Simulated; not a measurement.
# NaCl: strain along the normal

NaCl (rock salt, Fm-3m, 23.095 Å³/atom at rest) under an equal strain ε in the (001) plane with the normal axis free, as in a coherent film. PBE in a plane-wave DFT program (PAW, default set), 420 eV, 10×10×10 Γ-centred mesh, Fermi-Dirac smearing 0.05 eV; ions are relaxed within the symmetry of each cell. The normal axis started at minus half the in-plane strain, and at ±0.50 and 1.00% the relaxation stopped there at once, so these rows show the starting guess to within the relaxation's tolerance.

Here s stands for strain and y for normal strain.

| strain (%) | normal strain (%) |
|---|---|
| -1.50 | 0.79 |
| -1.00 | 0.51 |
| -0.50 | 0.25 |
| 0.00 | 0.00 |
| 0.50 | -0.25 |
| 1.00 | -0.50 |
| 1.50 | -0.74 |
| 3.00 | ? |

Taking a straight line for y over the 7 complete rows: Means: s 0, y 0.009. About the means, the sum of products is -3.5550 and the sum of squares of s is 7.0000; the slope is their ratio. Least squares gives y = 0.009 - 0.5079·s. Residuals (row less fit): 0.019, -0.007, -0.013, -0.009, -0.005, -0.001, 0.013; standard error 0.013 (degrees of freedom: 5). The slope, about -0.51, estimates the elastic response of the normal axis, −2C12/C11 for this plane.

**Question.** Estimate the missing y (s = 3.00); what did the run itself give?

**Answer.** y = 0.009 - 0.5079 × 3.0 = -1.515%. The calculation gives -1.40%, 0.115% above the prediction (5.3 % of the range of y in the table). The row lies outside the fitted rows, so this is an extrapolation. From the scatter of the fitted rows alone, a prediction at this place has a standard error of 0.020%, so the miss is 5.8 times that.

One order more, fitted to all 13 runs of the series, follows each within 0.01, so the miss is the next term of a smooth law. Rows are the converged runs of the series near zero and its far end; series whose fitted rows scatter by over a few per cent of the range, as at a crossing or softening among them, aren't shown in this form. Most that stay on the fit to the last digits aren't either.
